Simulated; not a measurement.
# How the smallest direct gap on the k points sampled of HfSiO4 (I4₁/amd, No. 141, 12 atoms in the cell; start mp-4609) moves with the method

No measured value is used here.

```
level (code)                                 value (eV)  cell (Å³/atom)
-------------------------------------------  ----------  --------------
LDA                                       5.80           10.50
PBEsol                                    5.74           10.77
r²SCAN                                     ___           10.78
r²SCAN+rVV10                              6.41           10.71
dielectric-dependent PBEsol hybrid        8.37           10.77
HSE06                                      ___           10.77
PBE0                                      8.46           10.77
```

Task: Fill in the missing entries.

Result: 
- r²SCAN, value (eV): 6.37
- HSE06, value (eV): 7.69

At these levels the smallest gap is indirect and lower: LDA 5.42, PBEsol 5.38, r²SCAN 6.00, r²SCAN+rVV10 6.03, dielectric-dependent PBEsol hybrid 7.98, HSE06 7.30, PBE0 8.08 eV. Computed values are for a static lattice. Spin–orbit coupling is included only where a level's name says +SOC; with heavier elements it mostly lowers gaps and can invert bands.  The dielectric-dependent PBEsol hybrid took an exact-exchange fraction of 0.250 (1/ε∞ as computed). Values are at the level's own relaxed cell; dielectric-dependent PBEsol hybrid at the PBEsol cell; HSE06 at the PBEsol cell; PBE0 at the PBEsol cell. Cutoffs and k meshes differ between the levels. The program's density-functional and Hartree–Fock values are scalar-relativistic unless marked +SOC, with PAW data made under PBE.

A start named mp-… is a Materials Project structure, which need not be a measured phase.
